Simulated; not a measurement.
LaAlO3: Al on a O site (antisite)

Consider a 10-atom supercell of LaAlO₃ (space group R-3c, No. 167; a = 5.413 Å, c = 13.193 Å (hexagonal axes)) at its relaxed geometry.

The change: a neutral Al on a O site (antisite), atoms relaxed at fixed cell, starting from a slightly rattled geometry.

The values are results of PBE, spin-orbit coupling left out, not measurements. Γ-centred 6×6×6 mesh, Fermi–Dirac width 0.01 eV.

The pressure goes from zero to 30.5 GPa and the shift of the substituted atom off its lattice site comes out as 0.56 Å.

Final structure:

```xyz
10
Lattice="2.7066 1.5626 4.3978 -2.7066 1.5626 4.3978 0.0000 -3.1253 4.3978" Properties=species:S:1:pos:R:3 pbc="T T T"
La     0.4112    -0.0477     3.3801
La    -0.1038     0.2251     9.5946
Al    -0.1847     0.0742     0.2610
Al    -0.1972    -0.2866     6.6309
Al     0.4472     1.7859     7.3612
O     -1.4879    -1.2415     7.5370
O      1.2379    -0.8440     7.7871
O      0.1453    -1.4780     5.3803
O      1.2284     1.0872     5.8585
O     -1.4679     0.7177     5.5877
```

The magnetic state is the one reached from the starting moments; the real material's order can differ, and small cells can't hold many antiferromagnetic ones. The cell is small, so the values are those of an ordered compound at a high defect concentration; dilute-limit values will differ. The mesh was chosen for an insulator and is coarse for the gapless case. Starting moments died away, wholly or in part, for Al on a O site (antisite); another magnetic solution may exist. The defect cell is spin-polarised and ends with 0.0 μB.
